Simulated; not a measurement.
Cell and atoms of molten Ge-Sb-Te (Ge25Sb10Te15): The frame is taken from the liquid, at a set temperature of 1250 K (mean kinetic temperature of the stretch 1291 K), run with the CHGNet potential and a short-range wall. The volume is set by the preparation, not predicted. It is a model cell: composition and starting density were chosen by hand, and all elements were melted together. Levels lie close to the Fermi energy in this frame, and no moments were tried. The stretch lasted under a few ps.

```yaml
crystal:
  lattice:
    - [11.17994, 0.00000, 0.00000]
    - [0.00000, 11.17994, 0.00000]
    - [0.00000, 0.00000, 11.17994]
  atoms:
    - { symbol: Ge, position: [0.59783, 0.82210, 0.30126] }
    - { symbol: Ge, position: [0.92896, 0.85176, 0.77055] }
    - { symbol: Ge, position: [0.57635, 0.81436, 0.00296] }
    - { symbol: Ge, position: [0.29483, 0.63699, 0.15258] }
    - { symbol: Ge, position: [0.85469, 0.84214, 0.08091] }
    - { symbol: Ge, position: [0.76516, 0.82052, 0.47691] }
    - { symbol: Ge, position: [0.61496, 0.29565, 0.98800] }
    - { symbol: Ge, position: [0.42696, 0.37921, 0.24597] }
    - { symbol: Ge, position: [0.00824, 0.18688, 0.31072] }
    - { symbol: Ge, position: [0.46062, 0.52734, 0.84553] }
    - { symbol: Ge, position: [0.77816, 0.95821, 0.26701] }
    - { symbol: Ge, position: [0.66605, 0.55098, 0.73605] }
    - { symbol: Ge, position: [0.64111, 0.02815, 0.73591] }
    - { symbol: Ge, position: [0.58553, 0.10386, 0.30626] }
    - { symbol: Ge, position: [0.96997, 0.00115, 0.46809] }
    - { symbol: Ge, position: [0.01512, 0.67719, 0.68910] }
    - { symbol: Ge, position: [0.31324, 0.38939, 0.45534] }
    - { symbol: Ge, position: [0.70414, 0.00084, 0.96930] }
    - { symbol: Ge, position: [0.40186, 0.87181, 0.14900] }
    - { symbol: Ge, position: [0.96425, 0.56669, 0.16310] }
    - { symbol: Ge, position: [0.31620, 0.80419, 0.59978] }
    - { symbol: Ge, position: [0.30146, 0.29986, 0.69244] }
    - { symbol: Ge, position: [0.50360, 0.05879, 0.08495] }
    - { symbol: Ge, position: [0.01952, 0.20332, 0.56200] }
    - { symbol: Ge, position: [0.16774, 0.77268, 0.99738] }
    - { symbol: Sb, position: [0.38038, 0.63013, 0.49709] }
    - { symbol: Sb, position: [0.27851, 0.66964, 0.80814] }
    - { symbol: Sb, position: [0.09215, 0.47772, 0.82002] }
    - { symbol: Sb, position: [0.07984, 0.97176, 0.17482] }
    - { symbol: Sb, position: [0.19651, 0.74646, 0.33464] }
    - { symbol: Sb, position: [0.71967, 0.29254, 0.23640] }
    - { symbol: Sb, position: [0.00696, 0.97782, 0.94745] }
    - { symbol: Sb, position: [0.47539, 0.96804, 0.46383] }
    - { symbol: Sb, position: [0.58440, 0.56320, 0.07165] }
    - { symbol: Sb, position: [0.75922, 0.16025, 0.48835] }
    - { symbol: Te, position: [0.10441, 0.43579, 0.55097] }
    - { symbol: Te, position: [0.51787, 0.28474, 0.63789] }
    - { symbol: Te, position: [0.15210, 0.41717, 0.21779] }
    - { symbol: Te, position: [0.41767, 0.95755, 0.85860] }
    - { symbol: Te, position: [0.86647, 0.24383, 0.01464] }
    - { symbol: Te, position: [0.34580, 0.38228, 0.97472] }
    - { symbol: Te, position: [0.88151, 0.63012, 0.87758] }
    - { symbol: Te, position: [0.88346, 0.47408, 0.64889] }
    - { symbol: Te, position: [0.92043, 0.64008, 0.36843] }
    - { symbol: Te, position: [0.16245, 0.22947, 0.88693] }
    - { symbol: Te, position: [0.63835, 0.51372, 0.31383] }
    - { symbol: Te, position: [0.31478, 0.12094, 0.22424] }
    - { symbol: Te, position: [0.18022, 0.02919, 0.56981] }
    - { symbol: Te, position: [0.82864, 0.16508, 0.79276] }
    - { symbol: Te, position: [0.60888, 0.77706, 0.68282] }
```

Level of theory: PBE-D3(BJ), scalar-relativistic without spin-orbit coupling, PAW (unnamed code default set, large-core Te) (plane waves to 420 eV). Sampling: one k-point at (1/4, 1/4, 1/4); Fermi-Dirac width 0.1 eV; no spin polarisation. One k-point is coarse where levels lie close to the Fermi energy, as here: forces can move by some tenths of an eV/Å on a denser mesh.

**Question.** What static pressure (without the ions' kinetic part) does the frame have on this sampling and cutoff?

**Answer.** 2.38 GPa

**Question.** Give the forces on the atoms.

**Answer.** 
```
atom     Fx     Fy     Fz
----  -----  -----  -----
Ge1   -0.83  -0.28  -0.07
Ge2   -1.53   0.85  -0.66
Ge3   -0.25  -0.31  -0.26
Ge4    0.11  -0.38  -0.60
Ge5   -0.21  -0.49   0.15
Ge6    0.35  -0.01   0.13
Ge7   -0.21   0.13   0.25
Ge8    0.19  -0.06  -0.05
Ge9    0.08   0.13  -0.29
Ge10   0.78   0.35  -0.61
Ge11   0.08   0.75  -0.24
Ge12  -0.47  -0.34   0.39
Ge13  -0.83  -0.31  -0.37
Ge14   0.25  -0.30  -0.64
Ge15  -1.01  -1.26  -1.01
Ge16   1.20  -0.25  -1.85
Ge17   1.14  -0.05  -0.48
Ge18   0.14  -0.12   0.34
Ge19  -0.20  -1.20   0.63
Ge20   0.16  -0.40  -1.51
Ge21  -0.78   2.32   1.57
Ge22  -0.64  -0.21  -0.08
Ge23   0.70   1.08  -0.79
Ge24  -0.80   0.75   0.42
Ge25  -0.03  -0.32   0.37
Sb26   0.86  -2.78  -2.11
Sb27  -0.47   0.84  -0.28
Sb28   0.69  -0.28   0.79
Sb29   0.51   0.14   2.20
Sb30  -0.37   0.51   0.99
Sb31   0.30  -0.26   0.12
Sb32   0.62   0.89  -1.05
Sb33  -0.01  -0.20   0.54
Sb34   0.09  -0.22  -0.78
Sb35   0.32   0.08   0.35
Te36   0.84   0.24  -0.71
Te37   1.32  -0.12  -0.21
Te38  -0.20  -0.31   0.11
Te39  -0.21   0.20   0.29
Te40   0.45   0.96   1.25
Te41   0.19  -0.64   0.82
Te42  -1.22   0.95   1.98
Te43  -2.06  -1.02  -0.80
Te44   0.37   0.66   1.46
Te45  -0.32  -1.27   0.00
Te46   0.08   0.74   1.58
Te47  -1.02   0.53   0.24
Te48   1.09  -0.07   0.48
Te49   0.84   0.37  -2.07
Te50  -0.09  -0.01   0.05
```
(forces in eV/Å)
